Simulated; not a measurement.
Gap of a one-dimensional NaCl body, 8 atoms a period, form 2 at several levels, all on one geometry.

```yaml
crystal:
  lattice:
    - [15.00000, 0.00000, 0.00000]
    - [0.00000, 15.00000, 0.00000]
    - [0.00000, 0.00000, 5.34591]
  atoms:
    - { symbol: Na, position: [0.62150, 0.50000, 0.00000] }
    - { symbol: Cl, position: [0.50000, 0.63915, 0.00000] }
    - { symbol: Na, position: [0.37850, 0.50000, 0.00000] }
    - { symbol: Cl, position: [0.50000, 0.36085, 0.00000] }
    - { symbol: Cl, position: [0.63915, 0.50000, 0.50000] }
    - { symbol: Na, position: [0.50000, 0.62150, 0.50000] }
    - { symbol: Cl, position: [0.36085, 0.50000, 0.50000] }
    - { symbol: Na, position: [0.50000, 0.37850, 0.50000] }
```

Levels: PBE (plane waves to 420 eV, PAW); r2SCAN (plane waves to 500 eV, PAW); HSE06. Unmarked values and the geometry are of the first. Mesh 1×1×56. No spin polarisation. Periodic along z alone, with about 11 Å of vacuum beside it. A hypothetical model. Symmetry and one short period hold its shape; lower forms weren't sought. HSE06 ran on a 1×1×4 mesh and at PBE's edge points.

```csv
level,gap (eV)
PBE,5.17
r2SCAN,6.07
HSE06,[?]
```

Question: Complete the blanks.

Answer: 
- HSE06, gap (eV): 6.42
